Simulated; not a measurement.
The reference is Ir in the fcc (Cu type) structure (space group Fm-3m, No. 225; a = 3.871 Å; relaxed with 0.1 eV smearing). Axes: x, y, z lie along the cube axes.

All numbers come from Kohn–Sham DFT with the PBE functional, run with PAW and 420 eV plane waves, spin-orbit coupling left out, earlier PAW set.

The change: uniaxial stress, 8 GPa tension along x, with the cell and atoms free to relax against it.

Question: Estimate the effect on the energy relative to the base.

Answer: The energy rises by 6.6 meV/atom.

Question: What does the calculation give for the strain response after the change?

Answer: The strain response (xx, yy, zz) amounts to (+1.82, −0.49, −0.49) %.

Beyond what the load breaks, stability against distortions was not tested. The final runs are not spin-polarised.
